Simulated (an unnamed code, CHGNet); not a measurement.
## How the lattice parameter a of fluorite SrF2 moves with the method

No measured value is used here.

```json
[
 {"level (code)": "CHGNet 0.3.0", "value (Å)": "5.860"},
 {"level (code)": "PBE (unnamed code)", "value (Å)": "5.857"},
 {"level (code)": "PBE-D3(BJ) (unnamed code)", "value (Å)": "5.817"},
 {"level (code)": "r²SCAN-D4 (unnamed code)", "value (Å)": "___"},
 {"level (code)": "HSE06 (unnamed code)", "value (Å)": "5.811"}
]
```

Some entries are withheld; supply them.


- r²SCAN-D4 (unnamed code), value (Å): 5.780

Cutoffs and k meshes differ between the levels. The unnamed code's density-functional and Hartree–Fock values are scalar-relativistic unless marked +SOC, with PAW data made under PBE.

Machine-learned potentials (CHGNet 0.3.0) are trained on DFT data: a solid inside that data is no test of them.
